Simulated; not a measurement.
System: cubic perovskite CsCdF3. Method: r²SCAN+SOC (plane waves, PAW).

Numerical settings: plane-wave cutoff 560 eV, 8×8×8 k mesh, Fermi–Dirac smearing 0.01 eV, PAW data made under PBE.

Properties against volume:

| V (Å³/atom) | P (GPa) | direct gap at Γ (eV) | smallest gap on the k mesh (eV) |
|---|---|---|---|
| 16.862 | 4.70 | 5.694 | 4.274 |
| 17.220 | 2.94 | 5.553 | 4.229 |
| 17.579 | 1.38 | 5.417 | 4.184 |
| 17.938 | 0.00 | 5.285 | 4.139 |
| 18.297 | -1.23 | 5.158 | 4.095 |
| 18.655 | -2.32 | 5.034 | 4.049 |
| 19.014 | -3.29 | 4.914 | 4.004 |

The fundamental gap (4.14 eV at the equilibrium volume, with added k points) lies elsewhere than Γ–Γ.

Note: the relaxation could not lower the start's symmetry, so the cell can be a saddle point above a distorted one.

The program is a quantum-chemistry and plane-wave code.
